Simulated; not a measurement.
**B on the N site in epsilon TaN**

These are PBE, PAW (plane waves to 420 eV) values and carry that method's errors. Cell and caveats: 72-site cell; 4×4×4 Γ-centred k-points; start: the N site; no spin–orbit coupling; energies good to tenths of an eV; the relaxation kept the symmetry of the starting site; flagged in the runs: a host that isn't quite at rest in this cell.

Neighbours after relaxation, in Å: of the B atom: Ta 2.14, Ta 2.18, Ta 2.18, Ta 2.18, Ta 2.18.

Formation energies E_f are those of the neutral cell. Chemical conditions: N-richest allowed (Δμ(N) = -0.67 eV, Δμ(B) = -1.84 eV, bounded by Ta3N5 (Cmcm), bulk hexagonal BN (AA'); only phases computed here count, gases as isolated molecules at 0 K); Ta-richest allowed (Δμ(N) = -1.91 eV, Δμ(B) = -0.59 eV, bounded by Ta2N (P-31m), bulk hexagonal BN (AA'); only phases computed here count, gases as isolated molecules at 0 K). No tantalum boride was among the phases computed; these are stable compounds that should hold Δμ(B) lower at the Ta-rich end, so E_f there is best read as a lower bound. Reference phases: B: alpha boron, N: N2 molecule in a box.

```tsv
charge	moment (μB)	point group	largest move off a lattice site (Å)	E_f, N-richest allowed (eV)	E_f, Ta-richest allowed (eV)
0	not spin-polarised	C2v	0.06	3.21	0.71
```

Point groups are those of the whole cell at tolerances of 0.03 and 0.1 Å ("near" where only the looser one holds); none is given for unsettled states.

Flagged in the runs: a host that isn't quite at rest in this cell.

All states together cost around 50 core-minutes (rough).
